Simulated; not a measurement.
# Ru: response to strain

Start from Ru in the hcp (Mg type) structure (space group P6_3/mmc, No. 194; a = 2.722 Å, c = 4.294 Å; relaxed with 0.1 eV smearing). Axes: x lies along a and z along c of the hexagonal cell.

Strains are applied to the cell and any free atomic positions relax; under biaxial strain the out-of-plane vector relaxes too; under stress the whole cell relaxes.

All numbers come from PBE, PAW, 420 eV (scalar-relativistic without spin-orbit coupling), earlier PAW set.

Notes on the quantities. energy relative to the base: free energy F; pressure: mean of the normal stresses, compression positive.

```csv
change,shortest interatomic distance,energy relative to the base,pressure,space group
base,2.661 Å,0 meV/atom,0.0 GPa,P6_3/mmc (No. 194)
"biaxial strain +1.24 %, plane normal [001], relaxed out of plane",2.661 Å,–,-5.0 GPa,P6_3/mmc (No. 194)
isotropic strain +0.77 %,2.681 Å,+6.9 meV/atom,-6.8 GPa,P6_3/mmc (No. 194)
uniaxial strain ε_xx = −2.50 %,2.646 Å,+16 meV/atom,8.4 GPa,Cmcm (No. 63)
uniaxial strain ε_xx = +5.75 %,[?],[?],[?],Cmcm (No. 63)
"uniaxial stress, 5 GPa tension along x",2.657 Å,+2.4 meV/atom,–,Cmcm (No. 63)
```

Problem. What belongs in the blanks?

Solution. 
- uniaxial strain ε_xx = +5.75 %, shortest interatomic distance: 2.671 Å
- uniaxial strain ε_xx = +5.75 %, energy relative to the base: +67 meV/atom
- uniaxial strain ε_xx = +5.75 %, pressure: -14.1 GPa

Beyond what the load breaks, stability against distortions was not tested. All final runs are without spin polarisation.
